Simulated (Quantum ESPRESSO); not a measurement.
**Input and output of a self-consistent single point for As (R-3m, 2 atoms in the cell) (Quantum ESPRESSO)**

Method of the run: PBE, GBRV 1.5 ultrasoft (PBE) pseudopotentials (plane waves; Quantum ESPRESSO 7.5).

This input was run:

```fortran
&CONTROL
    calculation = 'scf'
    prefix = 'pwscf'
    outdir = './tmp'
    pseudo_dir = './'
    tprnfor = .true.
    tstress = .true.
/
&SYSTEM
    ibrav = 5
    celldm(1) = 7.84878149
    celldm(4) = 0.5861232137
    nat = 2
    ntyp = 1
    ecutwfc = 40
    ecutrho = 200
    occupations = 'smearing'
    smearing = 'fd'
    degauss = 0.0073499
/
&ELECTRONS
    conv_thr = 1e-10
    mixing_beta = 0.7
/
ATOMIC_SPECIES
As    74.9216  as_pbe_v1.uspp.F.UPF
ATOMIC_POSITIONS {alat}
As    0.00000000    0.00000000    0.59152240
As    0.00000000    0.00000000    1.97330705
K_POINTS {automatic}
9 9 9  0 0 0
```

The program printed (abridged):

```
     G-vector sticks info
     --------------------
     sticks:   dense  smooth     PW     G-vecs:    dense   smooth      PW
     Sum         791     635    205                14089    10083    1869

     bravais-lattice index     =            5
     lattice parameter (alat)  =       7.8488  a.u.
     unit-cell volume          =     294.9391 (a.u.)^3
     number of atoms/cell      =            2
     number of atomic types    =            1
     number of electrons       =        10.00
     number of Kohn-Sham states=            9
     kinetic-energy cutoff     =      40.0000  Ry
     charge density cutoff     =     200.0000  Ry
     scf convergence threshold =      1.0E-10
     mixing beta               =       0.7000
     number of iterations used =            8  plain     mixing
     Exchange-correlation= SLA  PW   PBE  PBE
                           (   1   4   3   4   0   0   0)

     crystal axes: (cart. coord. in units of alat)
               a(1) = (   0.454905  -0.262639   0.850930 )
               a(2) = (   0.000000   0.525279   0.850930 )
               a(3) = (  -0.454905  -0.262639   0.850930 )

     reciprocal axes: (cart. coord. in units 2 pi/alat)
               b(1) = (  1.099131 -0.634584  0.391728 )
               b(2) = (  0.000000  1.269167  0.391728 )
               b(3) = ( -1.099131 -0.634584  0.391728 )

     ./as_pbe_v1.uspp.F.UPF
     Pseudo is Ultrasoft + core correction, Zval =  5.0
     Using radial grid of  875 points,  6 beta functions with:
     Q(r) pseudized with  8 coefficients,  rinner =    1.300   1.300   1.300
                                                       1.300   1.300

     atomic species   valence    mass     pseudopotential
     As                5.00    74.92160     As( 1.00)

      6 Sym. Ops. (no inversion) found

   Cartesian axes

     site n.     atom                  positions (alat units)
         1        As     tau(   1) = (   0.0000000   0.0000000   0.5915224  )
         2        As     tau(   2) = (   0.0000000   0.0000000   1.9733071  )

     number of k points=    85  Fermi-Dirac smearing, width (Ry)=  0.0073
                       cart. coord. in units 2pi/alat
        k(    1) = (   0.0000000   0.0000000   0.0000000), wk =   0.0027435
        k(    2) = (  -0.1221257  -0.0705093   0.0435254), wk =   0.0164609
        k(    3) = (  -0.2442513  -0.1410186   0.0870507), wk =   0.0164609
   [... 82 lines left out ...]

     Dense  grid:    14089 G-vectors     FFT dimensions: (  36,  36,  36)

     Smooth grid:    10083 G-vectors     FFT dimensions: (  32,  32,  32)

     Initial potential from superposition of free atoms

     starting charge       9.9995, renormalised to      10.0000

     Self-consistent Calculation

     iteration #  1     ecut=    40.00 Ry     beta= 0.70
     Davidson diagonalization with overlap
     ethr =  1.00E-02,  avg # of iterations =  5.2

     Threshold (ethr) on eigenvalues was too large:
     Diagonalizing with lowered threshold

     Davidson diagonalization with overlap
     ethr =  1.01E-04,  avg # of iterations =  3.6

     total energy              =     -80.54393223 Ry
     estimated scf accuracy    <       0.01002433 Ry

     iteration #  2     ecut=    40.00 Ry     beta= 0.70
     Davidson diagonalization with overlap
     ethr =  1.00E-04,  avg # of iterations =  1.0

     total energy              =     -80.54415922 Ry
     estimated scf accuracy    <       0.00079572 Ry

     iteration #  3     ecut=    40.00 Ry     beta= 0.70
     Davidson diagonalization with overlap
     ethr =  7.96E-06,  avg # of iterations =  2.8

     total energy              =     -80.54423787 Ry
     estimated scf accuracy    <       0.00000185 Ry

   [... 3 blocks of this kind left out ...]

     iteration #  7     ecut=    40.00 Ry     beta= 0.70
     Davidson diagonalization with overlap
     ethr =  3.20E-10,  avg # of iterations =  2.7

     total energy              =     -80.54427097 Ry
     estimated scf accuracy    <          1.2E-09 Ry

     iteration #  8     ecut=    40.00 Ry     beta= 0.70
     Davidson diagonalization with overlap
     ethr =  1.16E-11,  avg # of iterations =  4.4

     End of self-consistent calculation

          k = 0.0000 0.0000 0.0000 (  1243 PWs)   bands (ev):

    -7.4085   1.4492   4.7949   5.5817   5.5817   9.4042  10.4009  10.4009
    14.4244

          k =-0.1221-0.0705 0.0435 (  1257 PWs)   bands (ev):

    -7.2455   0.9344   4.8777   5.4748   5.4781   9.5753  10.0447  10.1838
    13.4011

   [... 83 blocks of this kind left out ...]

     the Fermi energy is     7.4406 ev

!    total energy              =     -80.54427097 Ry
     estimated scf accuracy    <          6.7E-11 Ry
     smearing contrib. (-TS)   =      -0.00053624 Ry
     internal energy E=F+TS    =     -80.54373473 Ry

     The total energy is F=E-TS. E is the sum of the following terms:
     one-electron contribution =       7.67938320 Ry
     hartree contribution      =       1.39490532 Ry
     xc contribution           =     -63.05034965 Ry
     ewald contribution        =     -26.56767360 Ry

     convergence has been achieved in   8 iterations

     Forces acting on atoms (cartesian axes, Ry/au):

     atom    1 type  1   force =     0.00000000    0.00000000   -0.00823500
     atom    2 type  1   force =     0.00000000    0.00000000    0.00823500

     Total force =     0.011646     Total SCF correction =     0.000007

          total   stress  (Ry/bohr**3)                   (kbar)     P=       12.55
   0.00012011   0.00000000   0.00000000           17.67        0.00        0.00
   0.00000000   0.00012011   0.00000000            0.00       17.67        0.00
   0.00000000   0.00000000   0.00001570            0.00        0.00        2.31

   JOB DONE.
```

The run converged in 8 iterations.

The starting cell has typed, rounded lattice constants, without a prior relaxation at this level. Its lattice was rescaled by up to half a per cent. One atom was moved a little off its site on purpose.
